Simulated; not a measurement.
Starting geometry of a relaxation of a model of amorphous In24Ga12O54, as a machine-learned potential (CHGNet) left it. It is a model cell: composition and starting density were chosen by hand, and all elements were melted together.

```xyz
90
Lattice="10.6413 0.0000 0.0000 0.0000 10.6413 0.0000 0.0000 0.0000 10.6413" Properties=species:S:1:pos:R:3 pbc="T T T"
In     8.5963    10.3095    10.4238
In     5.6901     1.8930     1.2906
In    10.1323     6.6136     4.1806
In     8.4401     0.5332     7.3236
In     9.4459     3.4018     9.9322
In     9.2634     6.7775     0.3480
In     6.4437     2.8237     8.4627
In     0.9571     0.8749     8.2527
In     5.7213     2.9055     5.0585
In     2.9496     1.5044     3.8437
In     5.1729     9.9266     5.6280
In     1.7233     6.3821     0.6543
In     6.6226     9.0553     2.1037
In     4.0510     4.9301     2.4859
In     0.3878     5.7538     7.8442
In     4.9426     5.5173    10.0725
In     3.3716     7.9283     7.6818
In     7.5542     4.3125     2.1035
In     8.7138     4.0634     6.1162
In     1.1353     9.0880     5.6308
In     8.3310     7.8384     7.2825
In     2.5735     5.3337     5.3266
In     3.7170     7.9290     3.5014
In     0.3576     3.8943     2.6209
Ga     8.6302     9.6558     4.6880
Ga     6.9049     6.5909     4.4608
Ga     3.9227     0.5993     8.9684
Ga     3.5043    10.1598     1.0298
Ga     5.7140     5.5897     6.9514
Ga     1.8411     3.5943    10.3388
Ga     5.7912     8.9769     9.3425
Ga     8.9975     1.1873     2.3129
Ga     3.1915     3.4591     7.6792
Ga     0.5822     8.5874     9.1347
Ga     0.5442     9.2964     2.0322
Ga     0.0660     1.6833     4.9077
O      6.5208     7.2912     6.2693
O      2.8653     1.6413     7.8683
O      7.9685     8.4006     0.6384
O      2.4131     9.2097     2.2160
O      9.2766     2.9114     1.6271
O      9.4747     4.3118     8.0329
O      6.6539     2.6837     3.1024
O      0.4080     8.1263     0.4891
O      5.2650     1.6464     9.7835
O     10.6047     8.6840     3.7202
O      1.7110     4.2473     6.9153
O      7.2129    10.1938     5.8719
O     10.1575    10.1661     9.0546
O      9.5931     9.2796     6.2636
O      7.4779     9.4386     8.6678
O      3.7166     3.6877     4.2011
O      0.5386     5.0127    10.0853
O      1.6334     9.4032     7.7065
O      9.1792     0.7250     4.0832
O      1.0267     2.0261     3.2010
O      9.7305     7.3149     8.8247
O      3.7801     6.4563     0.9308
O      4.7057     9.8436     7.9541
O      2.6574    10.4759    10.0752
O      7.3869     0.5003     1.4845
O      9.1713     6.2194     6.0496
O      7.7898     8.3011     3.7594
O      6.3962     4.9600     8.6181
O      4.5523     1.1902     5.1227
O      3.3563     4.1377     9.4260
O      5.2129     9.4850     0.4338
O     10.1578     3.5736     4.6642
O     10.0950    10.6313     1.3713
O      3.4076     8.6871     5.5536
O      5.0302     7.3502     8.9842
O      8.2544     4.9902     0.2321
O      5.1050     9.4762     3.4388
O      1.5320     0.4575     5.1463
O      8.1794     1.6798     9.3119
O      5.3562     6.4880     3.3964
O      3.9537     6.0949     6.7359
O      2.5002     6.2204     3.4336
O      3.8654     1.1349     1.9185
O      5.5260     4.1112     1.0682
O      4.8909     3.5000     7.0164
O      6.6696     4.8067     5.4770
O      1.0794     6.8749     5.8677
O      7.3871     2.3643     6.5841
O      0.6611     2.2768     9.8743
O     10.2026     1.5636     6.7720
O      8.2483     5.7297     3.4306
O      2.1896     4.1140     1.4566
O      1.8584     7.0995     9.0003
O     10.6159     5.9552     2.1192
```

The numbers are results of PBE, scalar-relativistic without spin-orbit coupling (plane waves to 420 eV, PAW), not measurements. Sampling: the zone centre alone; Fermi-Dirac width 0.02 eV; no spin polarisation. The cell may change its volume and shape.

Cut-offs for bonds: In-In 3.12 Å, In-Ga 2.90 Å, In-O 2.72 Å, Ga-Ga 2.68 Å, Ga-O 2.28 Å, O-O 1.58 Å. Two cations that share two anions don't count as bonded, nor two that share one unless they lie closer than In-In 3.04 Å, In-Ga 2.82 Å, Ga-Ga 2.61 Å.

Problem. What does the relaxation do?

Solution. The energy falls by 6 meV/atom in 13 steps, and the largest force component goes from 0.28 to 0.012 eV/Å. The run converged. The volume changes by +0.4 %, to 1209.8 Å³ (the energy change holds a step of up to some meV/atom where a fresh plane-wave basis is taken at the new cell). Stress components of up to 0.0 GPa stay. Mean coordination at one set of cut-offs (metal atoms count anions alone where O, N, F or Cl are present): In 5.50 to 5.54, Ga 4.33 to 4.33, O 3.41 to 3.43.

Problem. Which 6 atoms move most, and how (Å, apart from the cell's own change and a common shift)?

Solution. 
| atom | dx | dy | dz |
|---|---|---|---|
| O62 | -0.40 | 0.14 | -0.24 |
| In13 | -0.07 | -0.46 | 0.06 |
| O76 | 0.26 | 0.26 | -0.21 |
| In3 | -0.16 | 0.18 | -0.10 |
| O83 | -0.18 | -0.10 | -0.03 |
| O63 | 0.20 | 0.00 | 0.04 |
